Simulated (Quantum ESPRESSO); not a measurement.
**How a calculation on BaSnO3 (Pm-3m, 5 atoms in the cell) responds to its settings**

```
BaSnO3
1.0
    4.14347     0.00000     0.00000
    0.00000     4.14347     0.00000
    0.00000     0.00000     4.14347
Ba Sn O
1 1 3
Direct
  0.50000   0.50000   0.50000
  0.00000   0.00000   0.00000
  0.00000   0.50000   0.00000
  0.50000   0.00000   0.00000
  0.00000   0.00000   0.50000
```

Base run A: PBE, GBRV 1.5 ultrasoft (PBE) pseudopotentials in Quantum ESPRESSO, self-consistent single point.

Its settings: ecutwfc = 40 Ry; ecutrho = 200 Ry; occupations = smearing; smearing = fd; degauss = 0.0036749 Ry; potentials = {Ba: ba_pbe_v1.uspp.F.UPF, Sn: sn_pbe_v1.4.uspp.F.UPF, O: o_pbe_v1.2.uspp.F.UPF}; K_POINTS = automatic 6 6 6 1 1 1; conv_thr = 1e-10 Ry; mixing_beta = 0.7.

The starting cell comes from a database of computed structures (which also holds hypothetical and non-ambient phases and stackings), without a prior relaxation at this level. In the base run, with a pressure of about 4 GPa the cell is away from its equilibrium volume at this level. The shifted mesh does not hold Γ, so a gap read on it misses any band edge there.

Run A gave: pressure (GPa) 4.11; gap on the mesh (eV) 1.636.

Runs:
- B: pseudopotentials: {Ba: ba_pbe_v1.uspp.F.UPF, Sn: sn_pbe_v1.4.uspp.F.UPF, O: o_pbe_v1.2.uspp.F.UPF} → {Ba: ba_lda_v1.uspp.F.UPF, Sn: sn_lda_v1.4.uspp.F.UPF, O: o_lda_v1.2.uspp.F.UPF} [LDA (PZ)]
- C: pseudopotentials: {Ba: ba_pbe_v1.uspp.F.UPF, Sn: sn_pbe_v1.4.uspp.F.UPF, O: o_pbe_v1.2.uspp.F.UPF} → {Ba: ba_pbesol_v1.uspp.F.UPF, Sn: sn_pbesol_v1.4.uspp.F.UPF, O: o_pbesol_v1.2.uspp.F.UPF} [PBEsol]
- D: input_dft: default → rpbe [RPBE]
- E: input_dft: default → revpbe [revPBE]
- F: input_dft: default → blyp [BLYP]
- G: input_dft: default → wc [Wu-Cohen GGA]
- H: input_dft: default → pw91 [PW91]
- I: input_dft: default → vdw-df2 [vdW-DF2]
- J: input_dft: default → vdw-df-cx [vdW-DF-cx]
- K: input_dft: default → rvv10 [rVV10]

**Question.** What does run J change against A?

**Answer.** The pressure goes from 4.11 to -0.46 GPa and the gap on the mesh goes from 1.636 to 1.566 eV.

**Question.** What does run G change against A?

**Answer.** The pressure goes from 4.11 to -0.94 GPa and the gap on the mesh goes from 1.636 to 1.525 eV.

**Question.** What does run F change against A?

**Answer.** The pressure goes from 4.11 to 9.52 GPa and the gap on the mesh moves little (1.636 to 1.631 eV).

```json
[
 {"run": "A", "pressure (GPa)": "4.11", "gap on the mesh (eV)": "1.636"},
 {"run": "B", "pressure (GPa)": "-5.56", "gap on the mesh (eV)": "1.485"},
 {"run": "C", "pressure (GPa)": "-1.48", "gap on the mesh (eV)": "1.556"},
 {"run": "D", "pressure (GPa)": "7.48", "gap on the mesh (eV)": "1.728"},
 {"run": "E", "pressure (GPa)": "6.55", "gap on the mesh (eV)": "1.703"},
 {"run": "F", "pressure (GPa)": "9.52", "gap on the mesh (eV)": "1.631"},
 {"run": "G", "pressure (GPa)": "-0.94", "gap on the mesh (eV)": "1.525"},
 {"run": "H", "pressure (GPa)": "3.68", "gap on the mesh (eV)": "1.618"},
 {"run": "I", "pressure (GPa)": "12.00", "gap on the mesh (eV)": "1.651"},
 {"run": "J", "pressure (GPa)": "-0.46", "gap on the mesh (eV)": "1.566"},
 {"run": "K", "pressure (GPa)": "5.52", "gap on the mesh (eV)": "1.611"}
]
```
